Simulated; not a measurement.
Consider Si in the diamond structure (space group Fd-3m, No. 227; a = 5.4336 Å). Axes: x, y, z lie along the cube axes.

Now apply this change: biaxial strain −1.38 %, plane normal [001], relaxed out of plane (Cartesian); in-plane vectors clamped, the third vector and the atoms free.

Levels (PAW, earlier PAW set): PBEsol (420 eV, spin-orbit coupling left out); r2SCAN (500 eV, spin-orbit coupling left out).

The geometry is relaxed with PBEsol.

| Property | Value |
|---|---|
| PBEsol band gap | 0.30 eV |
| PBEsol electron mass | 0.92 mₑ along k, 0.19 mₑ across (off the special points) |
| PBEsol smallest direct gap | 2.44 eV |

With r2SCAN at the same geometry, the band gap increases by 0.29 eV (0.30 eV → 0.59 eV); the electron mass goes from 0.92 mₑ along k, 0.19 mₑ across (off the special points) to 0.90 mₑ along k, 0.19 mₑ across (off the special points); the smallest direct gap goes up by 0.21 eV to 2.65 eV.

Single points use the geometry relaxed with PBEsol. Masses are band curvatures over ±0.01 Å⁻¹ around the edge. Along k means along the line from Γ to the band edge. No phonon test of stability was made. Labels are those of the standard path for the cell's own space group.
